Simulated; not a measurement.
Ba: thickness series

The reference is Ba in the bcc (W type) structure (space group Im-3m, No. 229).

```xyz
1
Lattice="-2.4408 2.4408 2.4408 2.4408 -2.4408 2.4408 2.4408 2.4408 -2.4408" Properties=species:S:1:pos:R:3 pbc="T T T"
Ba     0.0000     0.0000     0.0000
```

Cartesian axes are those of the cell as printed.

Free-standing slabs (1 atom(s) a layer) normal to [110] with 15 Å of vacuum; in-plane cell held at bulk.

Calculations: PBEsol, spin-orbit coupling left out, earlier PAW set.

Notes on the quantities. excess energy per area of both faces: slab less bulk energy over the cell's area: twice a surface energy; uncertain by up to 0.07 J/m²; layer's space group: with vacuum.

```json
[
 {"case": "base", "excess energy per area of both faces": "–", "thickness between the outermost nuclei": "–", "layer's space group": "–", "shortest interatomic distance": "7.989 bohr"},
 {"case": "1 layer", "excess energy per area of both faces": "–", "thickness between the outermost nuclei": "–", "layer's space group": "Cmmm (No. 65)", "shortest interatomic distance": "7.989 bohr"},
 {"case": "2 layers", "excess energy per area of both faces": "___", "thickness between the outermost nuclei": "3.32 Å", "layer's space group": "Cmme (No. 67)", "shortest interatomic distance": "___"},
 {"case": "3 layers", "excess energy per area of both faces": "0.74 J/m²", "thickness between the outermost nuclei": "6.78 Å", "layer's space group": "Cmmm (No. 65)", "shortest interatomic distance": "7.890 bohr"},
 {"case": "4 layers", "excess energy per area of both faces": "0.74 J/m²", "thickness between the outermost nuclei": "10.22 Å", "layer's space group": "Cmme (No. 67)", "shortest interatomic distance": "7.879 bohr"},
 {"case": "5 layers", "excess energy per area of both faces": "0.74 J/m²", "thickness between the outermost nuclei": "13.67 Å", "layer's space group": "Cmmm (No. 65)", "shortest interatomic distance": "7.883 bohr"},
 {"case": "6 layers", "excess energy per area of both faces": "0.74 J/m²", "thickness between the outermost nuclei": "17.14 Å", "layer's space group": "Cmme (No. 67)", "shortest interatomic distance": "7.887 bohr"},
 {"case": "7 layers", "excess energy per area of both faces": "0.7 J/m²", "thickness between the outermost nuclei": "20.59 Å", "layer's space group": "Cmmm (No. 65)", "shortest interatomic distance": "7.883 bohr"}
]
```

Q: What belongs in the blanks?

A: 
- 2 layers, excess energy per area of both faces: 0.72 J/m²
- 2 layers, shortest interatomic distance: 7.780 bohr

Slab and bulk use different k-meshes, which limits the precision of the excess energy. Stability against distortions was not tested.
